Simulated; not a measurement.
Take GeS in the GeS type structure (space group Pnma, No. 62; a = 10.0980 Å, b = 3.6441 Å, c = 4.0199 Å, as relaxed with PBEsol-D3(BJ), which makes c clearly shorter than measured; layered, stacked along the Cartesian x axis) as the base. Axes: x, y, z lie along a, b, c of the conventional cell.

Now apply this change: biaxial strain −0.86 %, plane normal [001], relaxed out of plane (Cartesian); in-plane vectors clamped, the third vector and the atoms free.

Levels (PAW, earlier PAW set): PBEsol-D3(BJ) (420 eV, spin-orbit coupling left out); HSE06 (420 eV, scalar-relativistic without spin-orbit coupling); PBEsol+SOC (420 eV, noncollinear with spin-orbit coupling).

One geometry, relaxed with PBEsol-D3(BJ), under each level:

| level | band gap | lowest conduction level above the VBM at special points |
|---|---|---|
| PBEsol-D3(BJ) | 0.62 eV | Γ 0.62 eV; Y 0.99 eV; U 1.26 eV |
| HSE06 | 1.09 eV | Γ 1.09 eV; Y 1.49 eV; U 1.76 eV |
| PBEsol+SOC | 0.62 eV | Γ 0.62 eV; Y 0.99 eV; U 1.25 eV; Z 1.41 eV |

Single points use the geometry relaxed with PBEsol-D3(BJ). The hybrid gap comes from the SCF mesh plus the semilocal run's edge points and a few special points and is an upper bound. The spin-orbit shifts are approximate. No phonon test of stability was made. The D3 term's C6 switches between coordination references near this geometry, which can add small steps to energies.
